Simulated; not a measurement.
Base system: Se (space group P3_121, No. 152; a = 4.0394 Å, c = 5.1207 Å; made of chains).

It is then changed as follows: full substitution Se → As; the structure is relaxed again.

Levels (PAW): PBEsol (420 eV, no spin-orbit coupling); r2SCAN (500 eV, no spin-orbit coupling).

The geometry is relaxed with PBEsol.

* **PBEsol pressure**: 0.0 GPa

With r2SCAN at the same geometry, the pressure goes from zero to 1.5 GPa.

Single points use the geometry relaxed with PBEsol. Their cutoffs differ, which shifts pressures a little. Stability against distortions was not tested. For As in this form, whether it has been made was not checked. As (to Pm-3m) changed shape or symmetry markedly on relaxing and may have left the parent's structure type. No dispersion term is included in the PBEsol runs. This is not the structure that As has at room temperature and ambient pressure.
